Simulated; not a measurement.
## Response to strain in ZnSnP2

Base system: ZnSnP₂ in the chalcopyrite structure (space group I-42d, No. 122).

```xyz
8
Lattice="-2.8512 2.8512 5.7178 2.8512 -2.8512 5.7178 2.8512 2.8512 -5.7178" Properties=species:S:1:pos:R:3 pbc="T T T"
Zn     0.0000     2.8512     2.8589
Zn     0.0000     0.0000     0.0000
Sn     2.8512     0.0000     2.8589
Sn     0.0000     0.0000     5.7178
P      1.4256     1.2988    -1.4294
P      1.4256     1.5524     4.2883
P      1.5524    -1.4256     7.1472
P      1.2988     4.2768     1.4294
```

Cartesian axes are those of the cell as printed.

Strains are applied to the cell and any free atomic positions relax; under biaxial strain the out-of-plane vector relaxes too; under stress the whole cell relaxes.

The values are results of PBE/PAW, scalar-relativistic without spin-orbit coupling, not measurements.

Notes on the quantities. energy relative to the base: free energy F.

```tsv
change	electron mass	energy relative to the base	width of the top valence band
base	0.061 mₑ along c, 0.058 mₑ across (at Γ)	0 meV/atom	1.33 eV
biaxial strain −3.11 %, plane normal [001], relaxed out of plane	0.085 mₑ out of plane, 0.061 mₑ in plane (at Γ)	+15 meV/atom	1.39 eV
biaxial strain +4.05 %, plane normal [001], relaxed out of plane	0.029 mₑ out of plane, 0.050 mₑ in plane (at Γ)	+22 meV/atom	1.55 eV
isotropic strain −5.88 %	2.7 mₑ along k, 0.23 mₑ across (off the special points)	+182 meV/atom	1.85 eV
isotropic strain −3.56 %	–	+61 meV/atom	1.62 eV
uniaxial strain ε_zz = −0.45 %	0.061 mₑ (at Γ)	+0.1 meV/atom	1.36 eV
tensor shear ε_xy = +3.50 %	–	+18 meV/atom	–
uniaxial stress, 0.5 GPa tension along z	0.062 mₑ along z, 0.056 mₑ across (at Γ)	+0.2 meV/atom	1.32 eV
tensor shear ε_xz = +0.71 %	0.061 mₑ along z, 0.058 mₑ across (at Γ)	+0.7 meV/atom	–
```

The levels and masses belong to the bands next to the band gap. Effective masses come from finite differences of ±0.01 Å⁻¹. Along k means along the line from Γ to the band edge. Stability under load was not tested beyond the relaxation. Labels are those of the standard path for the cell's own space group.
